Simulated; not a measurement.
**What biaxial strain −4.24 %, plane normal [110], relaxed out of plane does to Ge**

Take Ge in the diamond structure (space group Fd-3m, No. 227; a = 5.761 Å) as the base. Axes: x, y, z lie along the cube axes.

It is then changed as follows: biaxial strain −4.24 %, plane normal [110], relaxed out of plane (Cartesian); in-plane vectors clamped, the third vector and the atoms free.

The values are results of plane-wave PAW DFT at the PBE level (unnamed code 420 eV), scalar-relativistic without spin-orbit coupling, not measurements. Γ-centred 10×10×10 mesh, Fermi–Dirac width 0.05 eV.

Space group: Imma (No. 74) (base Fd-3m (No. 227))
Shortest interatomic distance: 242.5 pm (base 249.5 pm)
Energy relative to the base (free energy F): +39 meV/atom
Pressure (mean of the normal stresses, compression positive): 4.3 GPa (base 0.0 GPa)
Band gap: zero (base zero)
Out-of-plane strain: +2.55 % (rough)
Mean in-plane stress (compression positive): +6.5 GPa (rough)

Cost of the whole job for the changed cell (relaxation, final SCF and bands): around 16 core-seconds (rough).

A case with no gap was solved on a k-mesh chosen for an insulator, which is coarse for it. Without a gap, meshes like the base's 10×10×10 leave anisotropic stresses uncertain by several tenths of a GPa, and small strain energies with them. No phonon test of stability was made. The zero or small gap of Ge can change with the level of theory.
